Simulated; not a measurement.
The reference is a 24-atom supercell of TiB2 (space group P6/mmm, No. 191; a = 3.017 Å, c = 3.185 Å) at its relaxed geometry.

All numbers come from PBEsol, scalar-relativistic without spin-orbit coupling.

Base values:

* **Pressure**: 0.0 GPa
* **Mean distance from the defect site to its nearest host atoms**: 1.74 Å

Now apply this change: a neutral B vacancy, atoms relaxed at fixed cell, starting from a slightly rattled geometry.

Problem. Predict the new pressure.

Solution. The pressure goes from zero to -0.6 GPa.

Problem. Estimate the effect on the largest displacement of a host atom from its site in the perfect cell.

Solution. The largest displacement of a host atom from its site in the perfect cell comes out as 0.04 Å.

Problem. Estimate the effect on the mean distance from the defect site to its nearest host atoms.

Solution. The mean distance from the defect site to its nearest host atoms increases by 0.04 Å to 1.78 Å.

The cell is small, so the values are those of an ordered compound at a high defect concentration; dilute-limit values will differ. A case with no gap was solved on a k-mesh chosen for an insulator, which is coarse for it. All final runs are without spin polarisation. The defect cell is not spin-polarised.
